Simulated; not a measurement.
The starting structures come from a database of crystals and need not be the phases stable at ambient conditions.

By PBEsol, the system below comes out a metal.

Without scattering a metal conducts by its projected Fermi surface.

Here is the system:

```
CELL_PARAMETERS angstrom
      5.20531     0.00000     0.00000
      0.00000    12.02357     0.00000
      2.60266     0.00000     1.50264
ATOMIC_POSITIONS crystal
  V  0.33333 0.58915 0.00000
  V  0.66667 0.41085 0.00000
  V  0.66667 0.08915 0.00000
  V  0.33333 0.91085 0.00000
  Ge 0.33333 0.25000 0.00000
  Ge 0.66667 0.75000 0.00000
  C  0.00000 0.50000 0.00000
  C  0.00000 0.00000 0.00000
```

Space group of this cell: P6_3/mmc. The cell is taken as given; by PBEsol its mean pressure is -4.7 GPa.

The current flows along the normal of the first two printed cell vectors, the (110) plane of the conventional cell. No spin-orbit coupling; the value is a mean over 0.1 eV about the Fermi level.

**Question.** Compute, with PBEsol, the ballistic conductance per area.

**Answer.** 0.72 × 10¹⁵ S/m² for both spins.
